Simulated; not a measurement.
# zincblende AlP (F-43m) under hydrostatic pressure

Cell and atoms are relaxed with r2SCAN to each stress (compression positive); bands and masses by r2SCAN with spin-orbit coupling, rigid bands (plane waves, PAW).

```cif
data_AlP
_chemical_formula_sum 'Al1 P1'
_space_group_name_H-M_alt 'P 1'
_space_group_IT_number 1
_cell_length_a 3.87399
_cell_length_b 3.87399
_cell_length_c 3.87399
_cell_angle_alpha 60.000
_cell_angle_beta 60.000
_cell_angle_gamma 60.000
loop_
_space_group_symop_operation_xyz
  'x, y, z'
loop_
_atom_site_label
_atom_site_type_symbol
_atom_site_fract_x
_atom_site_fract_y
_atom_site_fract_z
_atom_site_occupancy
Al1 Al 0.00000 0.00000 0.00000 1
P1 P 0.75000 0.75000 0.75000 1
```

```tsv
stress (GPa)	ln(V/V₀) (%)	gap (eV)	mean mₑ*
-2.00	2.32	1.950	0.34
0	0	1.909	0.34
2.00	-2.12	1.870	0.33
10.00	-9.18	1.727	0.32
```

 Masses are conductivity masses at 300 K in electron masses, harmonic means over x, y and z.

Estimate the bulk modulus from the two loads next to zero.

B ≈ −Δp/Δln V = 4.00 GPa/4.44 % = 90 GPa (r2SCAN), a mean over this interval.

How fast does the gap move on either side of zero load?

Under tension, (1.950 − 1.909) eV over -2.00 GPa = -20 meV/GPa, or about 1.8 eV per unit ln V; under compression, (1.727 − 1.909) eV over 10.00 GPa = -18 meV/GPa, or about 2.0 eV per unit ln V. The two slopes part by 2 meV/GPa; gaps are resolved to about 0.01 eV, which allows 6 meV/GPa, so these rows don't tell them apart.

Masses are those of dilute carriers in rigid bands with one relaxation time, without polarons. Third decimals of gaps are kept for the arithmetic. Every relaxation keeps the zincblende phase (space group F-43m under this load), so a transition, a distortion that breaks the symmetry or fracture can't show.
